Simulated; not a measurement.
Method: PBE (plane waves to 420 eV, PAW).

Plane-averaged electrostatic potential energy along the normal, in eV from the Fermi level, for a constructed model of the (111)A surface of zinc-blende InAs, In-terminated, 2x2 In adatom at H3 (bottom of the slab: 3 H on 4 bottom sites):

(z (Å), V (eV)): (4.02, 4.54); (4.31, 4.54); (4.59, 4.54); (4.88, 4.54); (5.17, 4.54); (5.45, 4.54); (5.74, 4.54); (6.03, 4.54); (6.31, 4.54); (6.60, 4.53); (6.89, 4.52); (7.18, 4.48); (7.46, 4.40); (7.75, 4.21); (8.04, 3.75); (8.32, 2.70); (8.61, 2.21); (8.90, 1.84); (9.19, 0.30); (9.47, -1.23); (9.76, -2.71); (10.05, -5.11); (10.33, -7.17); (10.62, -7.37); (10.91, -5.38); (11.19, -2.56); (11.48, 0.52); (11.77, 2.36); (12.06, 2.88); (12.34, 2.14); (12.63, 0.20); (12.92, -0.81); (13.20, -1.51); (13.49, -4.11); (13.78, -7.05); (14.06, -7.42); (14.35, -5.75); (14.64, -3.57); (14.93, -0.60); (15.21, 1.88); (15.50, 2.85); (15.79, 2.71); (16.07, 1.10); (16.36, -0.55); (16.65, -1.13); (16.94, -2.76); (17.22, -5.90); (17.51, -7.65); (17.80, -6.59); (18.08, -4.67); (18.37, -2.02); (18.66, 0.84); (18.94, 2.44); (19.23, 2.78); (19.52, 1.82); (19.81, -0.17); (20.09, -1.55); (20.38, -2.28); (20.67, -3.68); (20.95, -5.71); (21.24, -6.01); (21.53, -4.77); (21.81, -3.40); (22.10, -1.69); (22.39, 0.19); (22.68, 1.15); (22.96, 1.39); (23.25, 1.60); (23.54, 1.97); (23.82, 2.58); (24.11, 3.27); (24.40, 3.66); (24.69, 3.83); (24.97, 3.92); (25.26, 3.96); (25.55, 3.98); (25.83, 3.99); (26.12, 3.99); (26.41, 3.99); (26.69, 3.99); (26.98, 3.99); (27.27, 3.99); (27.56, 3.99)

Set-up: 36 atoms, 14.7 Å thick at the start with caps and adatoms; mesh 3x3x1; 0.025 eV smearing; dipole correction on; 8 atoms held, the rest relaxed; held to the start's symmetry, so lower structures may exist; no spin (no spin-polarised run to compare, though such a face may carry moments), no spin-orbit, no U. The slab shows no gap over 0.04 eV on its mesh. In PBE it is, or lies within 0.01 eV a 1x1 cell of, the lowest of the 2 structures of its composition computed so far; subsurface sites and larger cells were not tried.

Problem. The surface cell has an area of 66.27 Å². What dipole along the normal does the step between the two vacuum levels imply?

Solution. the top vacuum level lies 0.55 eV below the bottom one; p = −ε₀ A ΔV (ε₀ = 0.005526 e/(V·Å)) gives 0.20 e·Å a cell.
